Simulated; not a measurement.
A constructed model of the (0001) surface of hcp Ru, p(2x2) layer of I, one a cell, on the site that continues the host's stacking (bottom of the slab: a bare face, its two planes held)

Computed with PBE (plane waves to 420 eV, PAW).

Set-up: 25 atoms, 13.3 Å thick at the start with caps and adatoms (thin: gaps and levels are the slab's own); mesh 8x8x1; 0.1 eV smearing; dipole correction on; 8 atoms held, the rest relaxed; held to the start's symmetry, so lower structures may exist; no spin, no spin-orbit, no U. It is one candidate, not shown to be the stable structure of the face.

work function of the top face: 4.11 eV
energy released by relaxation: 0.40 eV
cost: about 8 core-minutes (a rough figure)
